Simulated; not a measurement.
One hop of the Sr vacancy in tetragonal SrTiO3, charge state -2

Defect migration in tetragonal SrTiO3: Sr vacancy, charge state -2. The numbers are results of PBE, PAW (plane waves to 420 eV), not measurements.

Cell of 80 host sites held at the relaxed PBE lattice; a 2×2×2 k-point mesh shifted by half a step; Fermi-Dirac width 0.01 eV, spin-restricted; finite-size errors left in. Energies are static. The charge state is imposed; whether it is stable for some Fermi level was not computed. Forms of the defect that were not tried may lie lower.

Barriers: single points on a 3×3×3 k-point mesh shifted by half a step at the bands' geometries.

```csv
Route,Start site over the lowest site run (eV),Hop (Å),Forward barrier (eV),Backward barrier (eV),Neighbours at the start,Neighbours at the saddle,Saddle order,"Forward, on the band's own sampling (eV)"
one Sr atom jumps into the vacancy from a nearby Sr site,0.00,3.86,3.28,3.28,"2 O at 2.62, O at 2.66, O at 2.68, O at 2.71, O at 2.75, O at 2.79, 2 O at 2.90, O at 2.90, 2 O at 2.96; 2 Ti at 3.35, Ti at 3.37, Ti at 3.40 Å","O at 2.29, 2 O at 2.32, O at 2.35; Ti at 2.94, Ti at 2.97 Å",not checked,3.30
```

The path comes from a CI-NEB run. The hop lies in the plane normal to the tetragonal c axis; the hop along c was not run.
